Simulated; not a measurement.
ZnSe under load (space group Imm2), PBEsol with spin-orbit coupling, rigid bands. Condition of this run: uniaxial stress along [110] of 2 GPa (compression positive) (the target of the relaxation). Band gap 1.07 eV, N_c = 7.83e17 cm⁻³ and N_v = 8.50e18 cm⁻³ at 300 K, conductivity masses along x (a = (-0.03, 2.78, 2.86) Å; b = (2.78, -0.03, 2.86) Å; c = (2.75, 2.75, 0.00) Å) of 0.101 mₑ (electrons) and 0.345 mₑ (holes). Take k_BT = 0.02585 eV.

Problem. What built-in voltage has an abrupt junction with N_A = 1e16 and N_D = 1e17 cm⁻³, all dopants ionised?

Solution. V_bi = E_g/e − (k_BT/e) ln(N_c N_v/(N_A N_D)) = 1.07 − 0.02585 × 8.80 = 0.84 V, for the computed gap.

Problem. What thermal injection velocity √(2k_BT/πm) limits a ballistic channel along x?

Solution. 1.69e7 cm/s for electrons and 9.16e6 cm/s for holes, a ratio of √(m_h/m_e) = 1.85, for dilute carriers.

Problem. Find the intrinsic carrier density and the intrinsic Fermi level.

Solution. n_i = √(N_c N_v) exp(−E_g/2k_BT) = 2.58e18 × exp(−20.69) = 2.7e9 cm⁻³. The level lies (k_BT/2) ln(N_v/N_c) = 31 meV from mid-gap (positive towards the conduction band). Each 0.1 eV added to the gap lowers n_i by a factor of 6.9.

Rigid bands with the computed gap. PBEsol puts the gap of ZnSe far too low, so a real junction has a much higher built-in voltage and the real n_i is many orders of magnitude lower. The masses take one relaxation time for all states.
